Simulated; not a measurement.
The parent structure is AgBr in the rock salt structure (space group Fm-3m, No. 225).

```yaml
crystal:
  lattice:
    - [0.00000, 2.89239, 2.89239]
    - [2.89239, 0.00000, 2.89239]
    - [2.89239, 2.89239, 0.00000]
  atoms:
    - { symbol: Br, position: [0.00000, 0.00000, 0.00000] }
    - { symbol: Ag, position: [0.50000, 0.50000, 0.50000] }
```

Cartesian axes are those of the cell as printed.

Calculations: Kohn–Sham DFT with the r2SCAN functional, run with PAW and 500 eV plane waves, no spin-orbit coupling.

Perturbation: the cell is stretched by 1.39 % along y with no lateral relaxation; the atoms relax in the strained cell.

### Question
Predict the stress tensor and what it implies for the stiffness.

### Answer
Stress of the strained cell less that of the base (GPa, compression positive):
```
  -0.46    0.00    0.00
   0.00   -0.83    0.00
   0.00    0.00   -0.46
```

Then −Δσ_ii/ε with ε = 0.0139 gives secant stiffness values (nonlinear terms included at this strain): C22 ≈ 60 GPa, C12 ≈ 33 GPa and C23 ≈ 33 GPa.

Stability against distortions was not tested.
